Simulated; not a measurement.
Surface energy of the (110) surface of germanium in its 1x1 cell, relaxed from an ideal cut (the real face may reconstruct), outermost plane spacing 2.04 Å in the ideal cut, worked from total energies, which count from the potentials' own zero.

Computed with PBE (plane waves to 420 eV, PAW).

Model: 14-atom slab, 12.2 Å thick at the start, 6x5x1 mesh, Fermi-Dirac 0.025 eV, dipole correction, all atoms relaxed; held to the start's symmetry, so lower structures may exist; no spin (no spin-polarised run to compare, though such a face may carry moments), no spin-orbit, no U. The slab shows no gap on its mesh.

| quantity | value |
|---|---|
| slab, Ge14 | -60126.1011 eV |
| bulk cell, Ge2, on the slab's in-plane mesh | -8589.9589 eV |
| area of one face | 23.460 Å² |

What surface energy follows, as the mean over the slab's two faces?

the slab holds N = 7 bulk cells, so E(slab) − N·E(bulk) = 3.611 eV. Divided by 2A = 46.92 Å² this is 77.0 meV/Å², and with 1 eV/Å² = 16.02 J/m², γ = 1.23 J/m².
